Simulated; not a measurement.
A structure of WSe2 on MoSe2 (MoSe2 trigonal-prismatic (1H); WSe2 trigonal-prismatic (1H); facing atoms over hollows or bridges; layers strained to one cell) off equilibrium:

```yaml
crystal:
  lattice:
    - [3.28228, 0.00000, 0.00000]
    - [-1.64114, 2.84254, 0.00000]
    - [0.00000, 0.00000, 27.80000]
  atoms:
    - { symbol: Se, position: [0.66667, 0.33333, 0.32374] }
    - { symbol: Mo, position: [0.33333, 0.66667, 0.38381] }
    - { symbol: Se, position: [0.66667, 0.33333, 0.44388] }
    - { symbol: Se, position: [0.00000, 0.00000, 0.55540] }
    - { symbol: W, position: [0.33333, 0.66667, 0.61583] }
    - { symbol: Se, position: [0.00000, 0.00000, 0.67626] }
```

Computed with PBE+D3(BJ) (plane waves to 420 eV, PAW). Scalar-relativistic, without spin–orbit coupling; the runs are not spin-polarised. Its k-point mesh 12×12×1, Fermi–Dirac width 0.01 eV. A dipole correction is on.

Question: What forces act on the atoms (eV/Å, in the order given)?

Answer: 
| atom | Fx | Fy | Fz |
|---|---|---|---|
| Se1 | 0.000 | 0.000 | -0.080 |
| Mo2 | 0.000 | 0.000 | 0.055 |
| Se3 | 0.000 | 0.000 | 0.018 |
| Se4 | 0.000 | 0.000 | -0.041 |
| W5 | 0.000 | 0.000 | -0.053 |
| Se6 | 0.000 | 0.000 | 0.100 |
